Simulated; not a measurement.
How far a parabola holds: energy against volume of cubic perovskite RbZnF3

Cubic perovskite RbZnF3 was calculated with LDA (PAW). Run with plane-wave cutoff 520 eV, 8×8×8 k mesh, Fermi–Dirac smearing 0.01 eV, scalar-relativistic PAW data made under PBE. The cell has no free parameter but its volume, all volumes share cutoff and mesh, and the runs aren't spin-polarised. Energies are free energies at the run's smearing, counted from the lowest row; static lattice.

| V (Å³/atom) | E (meV/atom) |
|---|---|
| 12.537 | 6.86 |
| 12.798 | 1.69 |
| 13.059 | 0.00 |
| 13.321 | 1.42 |
| 13.582 | 5.60 |
| 13.843 | ? |

Fit E of the 5 rows that show it with a parabola. With u = V - 13.1, the rows have u = -0.5630, -0.3020, -0.0410, 0.2210, 0.4820. Least squares gives E = -0.010 + 0.782·u + 22.833·u². Residuals (row less fit): 0.073, -0.146, 0.004, 0.142, -0.072; standard error 0.161 (degrees of freedom: 2). The fitted curve has its minimum at V = 13.1, where E = -0.02. Its curvature is d²E/dV² = 2 × 22.833 meV/Å⁶, so B = V0·d²E/dV² × 0.1602 = 95.7 GPa.

**Question.** Predict the withheld E at V = 13.843 from the fit, and compare with the calculation.

**Answer.** u = 0.7430, so E = -0.010 + 0.782 × 0.7430 + 22.833 × 0.7430² = 13.176 meV/atom. The calculation gives 12.24 meV/atom, 0.936 meV/atom below the prediction (7.6 % of the range of E in the table). The row lies outside the fitted rows, so this is an extrapolation. From the scatter of the fitted rows alone, a prediction at this place has a standard error of 0.381 meV/atom, so the miss is 2.5 times that.

The residuals are curvature that a parabola lacks, not noise. A solid that stiffens under compression and softens on expansion lies above the parabola at the compressed end and under it at the expanded end, as this row does. A third-order Birch-Murnaghan fit to the whole scan has B0 = 94.9 GPa. Only scans are tabulated whose curvature falls smoothly with volume, and where the parabola meets the shown rows within 5 % of their range and misses the end by 0.1 meV or more.

Note: the relaxation could not lower the start's symmetry, so the cell can be a saddle point above a distorted one; the volume lies 7 % below that of the published cell.
